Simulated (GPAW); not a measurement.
# Short convergence ladders for CdPd (P4mm, 2 atoms in the cell)

```
CdPd
1.0
    3.02815     0.00000     0.00000
    0.00000     3.02815     0.00000
    0.00000     0.00000     3.68241
Cd Pd
1 1
Direct
  0.00000   0.00000   0.01358
  0.50000   0.50000   0.50000
```

Base method: LDA (Perdew-Wang 92), GPAW PAW datasets LDA (gpaw-data 1.0.1) (plane waves; GPAW).

Base settings: mode = pw; ecut = 600 eV; xc = LDA; kpts = 5 5 4; mesh shift (steps) = 0 0 0; occupations.name = fermi-dirac; occupations.width = 0.1 eV; nbands = -10; convergence.density = 1e-05 e/electron; symmetry.symmorphic = false.

The count of work is k-points × plane waves × bands × iterations; it is no time. 

**Shifted k-point meshes**

In this ladder: kpts_shift = 0.5 0.5 0.5.

Only quantities that move along the ladder and can be compared are tabulated.

| kpts | free energy less the last step's (meV/atom) | pressure (GPa) | largest difference of a force vector from the last step's (eV/Å) | count of work / last |
|---|---|---|---|---|
| 2 2 2 | -689.94 | -15.26 | 0.048 | 0.0017 |
| 3 3 3 | 83.95 | -5.26 | 0.004 | 0.010 |
| 4 4 4 | -55.71 | -8.16 | 0.003 | 0.0095 |
| 6 6 5 | -5.92 | -7.91 | 0.004 | 0.027 |
| 8 8 6 | 3.73 | -7.86 | 0.005 | 0.051 |
| 21 21 17 | 0.00 | -7.80 | 0.000 | 1.0 |

Coarsest kpts that holds the free energy within 5 meV/atom: not settled: the last two steps still differ by 3.7 meV/atom, over half the tolerance, so the ladder does not show it.

Coarsest kpts that holds the forces within 0.02 eV/Å of the last step, with all finer ones: 3 3 3, at 0.010 of the last step's count of work; the step before is off by 0.048 eV/Å.

Coarsest kpts that holds the pressure within 0.5 GPa of the last step, with all finer ones: 4 4 4, at 0.0095 of the last step's count of work; the step before is off by 2.5 GPa.

**The k-point mesh at a smearing width of 0.3 eV**

In this ladder: occupations.width = 0.3 eV.

Only quantities that move along the ladder and can be compared are tabulated.

| kpts | free energy less the last step's (meV/atom) | count of work / last |
|---|---|---|
| 4 4 3 | 27.30 | 0.022 |
| 6 6 5 | 2.28 | 0.050 |
| 12 12 10 | 0.00 | 0.28 |
| 17 17 14 | -0.01 | 0.64 |
| 21 21 17 | 0.00 | 1.0 |

Coarsest kpts that holds the free energy within 1 meV/atom of the last step, with all finer ones: 12 12 10, at 0.28 of the last step's count of work; the step before is off by 2.3 meV/atom.

**The mesh under tetrahedron occupations**

In this ladder: occupations.name = improved-tetrahedron-method; occupations.width = default.

Only quantities that move along the ladder and can be compared are tabulated.

```csv
kpts,free energy less the last step's (meV/atom),pressure (GPa),largest difference of a force vector from the last step's (eV/Å),count of work / last
5 5 4,-4.27,-7.94,0.043,0.026
6 6 5,8.01,-7.79,0.002,0.043
7 7 6,-3.58,-7.86,0.019,0.061
11 11 9,-0.50,-7.85,0.000,0.19
16 16 14,-0.01,-7.86,0.003,0.61
20 20 17,0.00,-7.85,0.000,1.0
```

Coarsest kpts that holds the forces within 0.01 eV/Å of the last step, with all finer ones: 11 11 9, at 0.19 of the last step's count of work; the step before is off by 0.019 eV/Å.

Coarsest kpts that holds the pressure within 0.05 GPa of the last step, with all finer ones: 7 7 6, at 0.061 of the last step's count of work; the step before is off by 0.06 GPa.

Coarsest kpts that holds the free energy within 1 meV/atom of the last step, with all finer ones: 11 11 9, at 0.19 of the last step's count of work; the step before is off by 3.6 meV/atom.

On the base run: the starting cell comes from a database of computed structures (which also holds hypothetical and non-ambient phases and stackings), without a prior relaxation at this level. Its lattice was rescaled by up to half a per cent. One atom was moved a little off its site on purpose. Spin polarisation is off. In the base run, with a pressure of about -8 GPa the cell is away from its equilibrium volume at this level. Without a gap this mesh is coarse (it stands for a supercell whose shortest vector is 15 Å).
